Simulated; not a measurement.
**F on the (100) surface of silicon (p(2x2) alternately buckled dimers; a constructed slab, bottom: dihydride, held), one in a cell of 60 Å², started at the site 'bridge Si-Si (span 2.2 Å)'**

These are PBE (plane waves to 420 eV, PAW) values and carry that method's errors.

Slab: 41 atoms, 10.6 Å thick at the start with caps and adatoms under the adsorbate (thin: gaps and levels are the slab's own); k 3x3x1, smearing 0.01 eV, dipole-corrected; 20 atoms held, the rest relaxed; symmetry of the start imposed; spin-polarised, ending with about 0.3 μB a cell, a value that depends on the mesh; orders that need a larger cell were not tried, no spin-orbit, no U, no dispersion correction. The slab shows no gap over 0.04 eV on its mesh. At the end it is bonded to Si. In PBE it is, or lies within 0.03 eV of, the lowest of the starts that converged.

| Property | Result |
|---|---|
| adsorption energy against ½ F2(g) | -4.36 eV |
| change of the step from the bottom to the top vacuum level, against the clean slab | 0.30 eV |
| energy released by relaxation | 1.72 eV |
| height of the binding atom over the mean of the host atoms within 0.3 Å of the top one | 1.414 Å |
| nearest host atoms of the binding atom | Si at 1.63 Å, Si at 3.34 Å, Si at 3.34 Å |
| largest move of a host atom | 0.37 Å |
| caution | the clean host was not checked against rearrangement in a larger or rattled cell |
| note | in the relaxation the adsorbate left its starting site by 1.5 Å |
| cost | very roughly 40 core-minutes |

A negative adsorption energy means that the adsorbate is more stable on the surface than in its reference.
